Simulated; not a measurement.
This concerns the energy of the reaction as written. Reaction: cell B + 3 O2 (gas) → cell A + 3/2 Cl2 (gas). Negative: the products are lower in energy.

Cell A: a slab of composition Ti54Cl3O9 built on Ti (hcp, P6₃/mmc) (0001), with 45 atoms on that crystal's sites, 66 atoms, hexagonal cell of 8.82 Å (67.4 Å²), symmetry Cm within 0.02 Å, 15.5 Å thick under 15 Å of vacuum, in-plane vectors held at the crystal's; planes from bottom to top: Ti9 × 5 | Ti6 | O9 | Ti3 | Cl3, its two faces unlike (dipole correction applied); foreign atoms: three times O bound to 3 Ti at 1.79–2.04 Å; three times O bound to 3 Ti at 1.91–2.00 Å; three times O bound to 3 Ti at 1.91 Å; three times Cl bound to 2 Ti at 2.38 Å; spin state with PBE: run without spin, k-point mesh 5×5×1.
```
Ti18ClO3
1.0
    8.81956     0.00000     0.00000
    4.40978     7.63796     0.00000
    0.00000     0.00000    30.47002
Ti O Cl
54 9 3
Direct
  0.87473   0.25055   0.26052
  0.20806   0.25055   0.26052
  0.54139   0.25055   0.26052
  0.87535   0.58263   0.26010
  0.20868   0.58263   0.26010
  0.54202   0.58263   0.26010
  0.87511   0.91644   0.26013
  0.20845   0.91644   0.26013
  0.54178   0.91644   0.26013
  0.98619   0.02762   0.33153
  0.31952   0.02762   0.33153
  0.65286   0.02762   0.33153
  0.98611   0.36112   0.33206
  0.31944   0.36112   0.33206
  0.65278   0.36112   0.33206
  0.98636   0.69394   0.33133
  0.31970   0.69394   0.33133
  0.65303   0.69394   0.33133
  0.87430   0.25139   0.41023
  0.20764   0.25139   0.41023
  0.54097   0.25139   0.41023
  0.87590   0.58153   0.40941
  0.20923   0.58153   0.40941
  0.54257   0.58153   0.40941
  0.87439   0.91789   0.40958
  0.20772   0.91789   0.40958
  0.54106   0.91789   0.40958
  0.98456   0.03088   0.48586
  0.31789   0.03088   0.48586
  0.65123   0.03088   0.48586
  0.98867   0.35599   0.48914
  0.32200   0.35599   0.48914
  0.65534   0.35599   0.48914
  0.98638   0.69391   0.48462
  0.31971   0.69391   0.48462
  0.65305   0.69391   0.48462
  0.87546   0.24908   0.56377
  0.20879   0.24908   0.56377
  0.54213   0.24908   0.56377
  0.87192   0.58950   0.55933
  0.20525   0.58950   0.55933
  0.53858   0.58950   0.55933
  0.87609   0.91449   0.55977
  0.20942   0.91449   0.55977
  0.54275   0.91449   0.55977
  0.02804   0.94392   0.63936
  0.36137   0.94392   0.63936
  0.69471   0.94392   0.63936
  0.04215   0.24904   0.70989
  0.37548   0.24904   0.70989
  0.70881   0.24904   0.70989
  0.04149   0.58368   0.64410
  0.37483   0.58368   0.64410
  0.70816   0.58368   0.64410
  0.13817   0.05699   0.67607
  0.47151   0.05699   0.67607
  0.80484   0.05699   0.67607
  0.13476   0.39714   0.68563
  0.46809   0.39714   0.68563
  0.80143   0.39714   0.68563
  0.14135   0.71729   0.66583
  0.47469   0.71729   0.66583
  0.80802   0.71729   0.66583
  0.23806   0.19054   0.76950
  0.57139   0.19054   0.76950
  0.90473   0.19054   0.76950
```

Cell B: a slab of Ti (hcp, P6₃/mmc) cut along (0001), 63 atoms, hexagonal cell of 8.82 Å (67.4 Å²), symmetry Cm within 0.02 Å, 13.3 Å thick under 16 Å of vacuum, in-plane vectors held at the crystal's; planes from bottom to top: Ti9 × 6 | O3 | Cl6, its two faces unlike (dipole correction applied); added, foreign or displaced atoms, above the top plane: three times O bound to 3 Ti at 1.89–1.95 Å; three times Cl bound to 3 Ti at 2.43–2.48 Å; three times Cl bound to 3 Ti at 2.43–2.46 Å; spin state with PBE: run without spin, k-point mesh 5×5×1.
```
CELL_PARAMETERS angstrom
      8.81956     0.00000     0.00000
      4.40978     7.63796     0.00000
      0.00000     0.00000    29.57188
ATOMIC_POSITIONS crystal
  Ti 0.88858 0.22283 0.27477
  Ti 0.22192 0.22283 0.27477
  Ti 0.55525 0.22283 0.27477
  Ti 0.88843 0.55648 0.27495
  Ti 0.22176 0.55648 0.27495
  Ti 0.55510 0.55648 0.27495
  Ti 0.88856 0.88955 0.27485
  Ti 0.22189 0.88955 0.27485
  Ti 0.55523 0.88955 0.27485
  Ti 0.99962 0.00077 0.34844
  Ti 0.33295 0.00077 0.34844
  Ti 0.66628 0.00077 0.34844
  Ti 0.99973 0.33386 0.34837
  Ti 0.33307 0.33386 0.34837
  Ti 0.66640 0.33386 0.34837
  Ti 0.99949 0.66769 0.34855
  Ti 0.33282 0.66769 0.34855
  Ti 0.66615 0.66769 0.34855
  Ti 0.88868 0.22264 0.42887
  Ti 0.22201 0.22264 0.42887
  Ti 0.55535 0.22264 0.42887
  Ti 0.88848 0.55638 0.42906
  Ti 0.22181 0.55638 0.42906
  Ti 0.55514 0.55638 0.42906
  Ti 0.88864 0.88938 0.42906
  Ti 0.22198 0.88938 0.42906
  Ti 0.55531 0.88938 0.42906
  Ti 0.00046 0.99909 0.50737
  Ti 0.33379 0.99909 0.50737
  Ti 0.66712 0.99909 0.50737
  Ti 0.99920 0.33494 0.50656
  Ti 0.33253 0.33494 0.50656
  Ti 0.66586 0.33494 0.50656
  Ti 0.00018 0.66630 0.50735
  Ti 0.33352 0.66630 0.50735
  Ti 0.66685 0.66630 0.50735
  Ti 0.88964 0.22073 0.58544
  Ti 0.22297 0.22073 0.58544
  Ti 0.55630 0.22073 0.58544
  Ti 0.88762 0.55809 0.58791
  Ti 0.22095 0.55809 0.58791
  Ti 0.55429 0.55809 0.58791
  Ti 0.89019 0.88628 0.58683
  Ti 0.22353 0.88628 0.58683
  Ti 0.55686 0.88628 0.58683
  Ti 0.99464 0.01072 0.66595
  Ti 0.32798 0.01072 0.66595
  Ti 0.66131 0.01072 0.66595
  Ti 0.00254 0.32825 0.66285
  Ti 0.33587 0.32825 0.66285
  Ti 0.66921 0.32825 0.66285
  Ti 0.00080 0.66506 0.66599
  Ti 0.33414 0.66506 0.66599
  Ti 0.66747 0.66506 0.66599
  O  0.11195 0.10942 0.69674
  O  0.44529 0.10942 0.69674
  O  0.77862 0.10942 0.69674
  Cl 0.11966 0.42735 0.72309
  Cl 0.45299 0.42735 0.72309
  Cl 0.78633 0.42735 0.72309
  Cl 0.10624 0.78752 0.72462
  Cl 0.43957 0.78752 0.72462
  Cl 0.77290 0.78752 0.72462
```

Reference: an isolated Cl2 molecule (singlet) in a box of 11 × 11 × 14 Å.

Reference: an isolated O2 molecule (triplet) in a box of 11 × 11 × 13 Å.

All numbers come from an electronic-structure code, plane waves with PAW, the program's default PAW set, cutoff 420 eV, 500 eV for r2SCAN. The structures are at rest with PBE, within the held lattices; other levels are single points on them. Neutral cells; Fermi-Dirac smearing of at most 0.10 eV in the solids, energies taken to zero width. The lattices are those relaxed with PBE or held as stated, so at other levels the solids can be strained, which adds to the spread. Larger cells are relaxed from a start prepared with the learned potential CHGNet, on a coarser mesh till forces fall under 0.03 eV/Å, which some starts already meet. A dispersion term (D3(BJ), or D4 for r2SCAN) was computed beside these levels and is taken off wherever the name lacks it. The PAW files were made for PBE and serve at the other functionals too. Space groups of crystals are read within 0.01 Å. No zero-point or thermal terms. Cells are local rest points, mostly with their start's symmetry. No correction for cell size. Cell A has symmetry Cm within 0.02 Å and got no random move, so less symmetric positions, which may lie lower, weren't tried. Cell B has symmetry Cm within 0.02 Å and got no random move, so less symmetric positions, which may lie lower, weren't tried.

### Question
What is the computed value (r2SCAN)?

### Answer
-19.21 eV, for cell B + 3 O2 (gas) → cell A + 3/2 Cl2 (gas).

### Question
What do the other levels give, and how wide is the spread?

### Answer
```json
[
 {"Functional": "PBE", "value (eV)": "-18.56", "less r2SCAN": "0.65"}
]
```

The levels shown span 0.65 eV, from r2SCAN (-19.21) to PBE (-18.56).
